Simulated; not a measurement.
(MgSe)4/(HgSe)5 zinc blende (111) superlattice on MgSe (MgSe held in this type, which need not be the stable form)

A (111) superlattice of 4 double layers of MgSe and 5 of HgSe (both in the zinc blende type), in-plane lattice that of MgSe; the cell holds Mg4Se9Hg5 (MgSe held in this type, which need not be the stable form).

All values below come from PBE (plane waves to 420 eV, PAW). No spin–orbit coupling; with elements this heavy it can move edges by tenths of an eV. Its k-point mesh 9×9×1, Fermi–Dirac width 0.01 eV.

```
Property                                                                                Result
-----------------------------------------------------------------------  ---------------------
period                                                                                 32.55 Å
in-plane lattice vector                                                                4.239 Å
strain of bulk HgSe held on this lattice, in plane and along the normal  -4.24 %, then +3.66 %
PBE gap of the superlattice over the mesh and listed points off it               under 0.05 eV
slope of the mean potential energy in MgSe                                      +1.0 MV/cm × e
slope of the mean potential energy in HgSe                                      -1.0 MV/cm × e
```

```xyz
18
Lattice="4.2391 0.0000 0.0000 -2.1195 3.6712 0.0000 0.0000 0.0000 32.5465" Properties=species:S:1:pos:R:3 pbc="T T T"
Mg     0.0000     0.0000    -0.0389
Se     0.0000     0.0000     2.5598
Mg     0.0000     2.4474     3.4290
Se     0.0000     2.4474     6.0235
Mg     2.1195     1.2237     6.8920
Se     2.1195     1.2237     9.4876
Mg     0.0000     0.0000    10.3495
Se     0.0000     0.0000    12.9496
Hg     0.0000     2.4474    14.0093
Se     0.0000     2.4474    16.6825
Hg     2.1195     1.2237    17.7461
Se     2.1195     1.2237    20.4232
Hg     0.0000     0.0000    21.4915
Se     0.0000     0.0000    24.1677
Hg     0.0000     2.4474    25.2352
Se     0.0000     2.4474    27.9119
Hg     2.1195     1.2237    28.9829
Se     2.1195     1.2237    31.6709
```
